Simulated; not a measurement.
Start of a relaxation of zinc blende AlP, (110) cell, strained to Si -3.0% (held in plane at the lattice of Si strained by -3 %):

```yaml
crystal:
  lattice:
    - [3.75297, 0.00000, 0.00000]
    - [0.00000, 5.30333, 0.00000]
    - [0.00000, 0.00000, 3.99839]
  atoms:
    - { symbol: Al, position: [0.00000, 0.00000, 0.00000] }
    - { symbol: P, position: [0.50000, 0.25000, 0.00000] }
    - { symbol: Al, position: [0.50000, 0.50000, 0.50000] }
    - { symbol: P, position: [0.00000, 0.75000, 0.50000] }
```

Calculation: PBE (plane waves to 420 eV, PAW). No spin–orbit coupling. Its k-point mesh 8×6×8, Fermi–Dirac width 0.01 eV.

Held fixed: cell quantities a, b, angles; free forces relaxed under 0.01 eV/Å.

### Question
What does it relax into, and how much energy is released?

### Answer
The energy falls by 0.036 eV, and the end has space group Imm2, which the start had and the run cannot lower.

```yaml
crystal:
  lattice:
    - [3.75297, 0.00000, 0.00000]
    - [0.00000, 5.30333, 0.00000]
    - [0.00000, 0.00000, 3.99692]
  atoms:
    - { symbol: Al, position: [0.00000, 0.99456, 0.00000] }
    - { symbol: P, position: [0.50000, 0.25544, 0.00000] }
    - { symbol: Al, position: [0.50000, 0.49456, 0.50000] }
    - { symbol: P, position: [0.00000, 0.75544, 0.50000] }
```
